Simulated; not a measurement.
Mg (hcp), pyramidal I {10-11} plane, cut in the gap of 2.04 Å, slip along 1/3<11-20>. One fault in a tilted periodic cell of 12 layers (14.657 Å high, held); atoms relax along the normal alone, which with the held height raises the peaks somewhat. Slip vector 3.196 Å long. k-points: Γ-centred 13×7×3 mesh; occupations: Fermi-Dirac, 0.10 eV; spin polarisation not allowed. Scalar-relativistic, no spin-orbit coupling.

Q: What is the computed shape of the fault-energy line (peak, inner minima, steepest slope) (PBE)?

A: 
- highest fault energy on the line = 324 mJ/m² at 0.50 of the slip
- inner minima (faults that can rest on this line) = none on the points computed
- steepest rise (ideal shear stress of rigid slip, from neighbouring points) = 3.2 GPa
- pressure of the held cell at the peak = 0.62 GPa
(fraction of slip, γ (mJ/m²)): (0.000, 0); (0.083, 30); (0.167, 104); (0.250, 189); (0.333, 262); (0.417, 309); (0.500, 324); (0.583, 306); (0.667, 257); (0.750, 183); (0.833, 98); (0.917, 24)
